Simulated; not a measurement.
Equilibrium lattice constant a of zinc-blende LaN (model structure) at several levels of theory

No measured value is used here.

```csv
level (code),value (Å)
LDA,5.505
PBE,5.612
PBEsol,5.546
PBE-D3(BJ),5.567
PBE-D4,5.558
rVV10,5.647
r²SCAN,5.605
r²SCAN-D4,5.586
r²SCAN+rVV10,5.586
```

The program's density-functional and Hartree–Fock values are scalar-relativistic unless marked +SOC, with PAW data made under PBE.

A model structure was made by putting elements into a prototype or built by hand; it is no filed structure, need not be a known phase, and can be a saddle point held by its symmetry.

The program is a code for electronic structure.
